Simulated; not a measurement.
Starting structure for a constructed model of the (111)B surface of zinc-blende CdTe, Te-terminated, Cd trimer, 2x2 (bottom of the slab: 2 H on 4 bottom sites).

```yaml
crystal:
  lattice:
    - [9.36209, 0.00000, 0.00000]
    - [-4.68105, 8.10781, 0.00000]
    - [0.00000, 0.00000, 33.00000]
  atoms:
    - { symbol: Cd, position: [0.33333, 0.16667, 0.29777] }
    - { symbol: Cd, position: [0.83333, 0.16667, 0.29777] }
    - { symbol: Cd, position: [0.33333, 0.66667, 0.29777] }
    - { symbol: Cd, position: [0.83333, 0.66667, 0.29777] }
    - { symbol: Te, position: [0.16667, 0.33333, 0.32673] }
    - { symbol: Te, position: [0.66667, 0.33333, 0.32673] }
    - { symbol: Te, position: [0.16667, 0.83333, 0.32673] }
    - { symbol: Te, position: [0.66667, 0.83333, 0.32673] }
    - { symbol: Cd, position: [0.16667, 0.33333, 0.41359] }
    - { symbol: Cd, position: [0.66667, 0.33333, 0.41359] }
    - { symbol: Cd, position: [0.16667, 0.83333, 0.41359] }
    - { symbol: Cd, position: [0.66667, 0.83333, 0.41359] }
    - { symbol: Te, position: [0.00000, 0.00000, 0.44255] }
    - { symbol: Te, position: [0.50000, 0.00000, 0.44255] }
    - { symbol: Te, position: [0.00000, 0.50000, 0.44255] }
    - { symbol: Te, position: [0.50000, 0.50000, 0.44255] }
    - { symbol: Cd, position: [0.00000, 0.00000, 0.52941] }
    - { symbol: Cd, position: [0.50000, 0.00000, 0.52941] }
    - { symbol: Cd, position: [0.00000, 0.50000, 0.52941] }
    - { symbol: Cd, position: [0.50000, 0.50000, 0.52941] }
    - { symbol: Te, position: [0.33333, 0.16667, 0.55837] }
    - { symbol: Te, position: [0.83333, 0.16667, 0.55837] }
    - { symbol: Te, position: [0.33333, 0.66667, 0.55837] }
    - { symbol: Te, position: [0.83333, 0.66667, 0.55837] }
    - { symbol: Cd, position: [0.33333, 0.16667, 0.64523] }
    - { symbol: Cd, position: [0.83333, 0.16667, 0.64523] }
    - { symbol: Cd, position: [0.33333, 0.66667, 0.64523] }
    - { symbol: Cd, position: [0.83333, 0.66667, 0.64523] }
    - { symbol: Te, position: [0.16667, 0.33333, 0.67419] }
    - { symbol: Te, position: [0.66667, 0.33333, 0.67419] }
    - { symbol: Te, position: [0.16667, 0.83333, 0.67419] }
    - { symbol: Te, position: [0.66667, 0.83333, 0.67419] }
    - { symbol: H, position: [0.33333, 0.16667, 0.24292] }
    - { symbol: H, position: [0.83333, 0.66667, 0.24292] }
    - { symbol: Cd, position: [0.23079, 0.26921, 0.75708] }
    - { symbol: Cd, position: [0.23079, 0.96158, 0.75708] }
    - { symbol: Cd, position: [0.53842, 0.26921, 0.75708] }
```

All values below come from PBE (plane waves to 420 eV, PAW).

Model: 37-atom slab, 17.0 Å thick at the start with caps and adatoms, 3x3x1 mesh, Fermi-Dirac 0.025 eV, dipole correction, 8 atoms held, the rest relaxed; symmetry of the start imposed; no spin, no spin-orbit, no U. Held atoms (counted from 1): 9, 10, 11, 12, 13, 14, 15, 16.

Which atoms move most when this structure relaxes, how far, and what energy is gained?

the energy falls by 2.25 eV; 2 Cd–Te bonds formed; like top atoms buckled by 1.1 Å. It is one candidate, not shown to be the stable structure of the face. Moves over a fifth of the largest (Å, atoms counted from 1):

```
atom     Δx    Δy     Δz
----  -----  ----  -----
Cd36  -2.42  0.13  -0.79
Cd37  -1.32  2.03  -0.79
Cd2   -0.03  0.02   0.72
Cd3   -0.03  0.02   0.72
```

Path of the relaxation:

```
step  E − E_final (eV)
----  ----------------
1                2.250
4                1.096
7                0.575
10               0.275
14               0.118
17               0.024
21               0.002
24               0.000
```
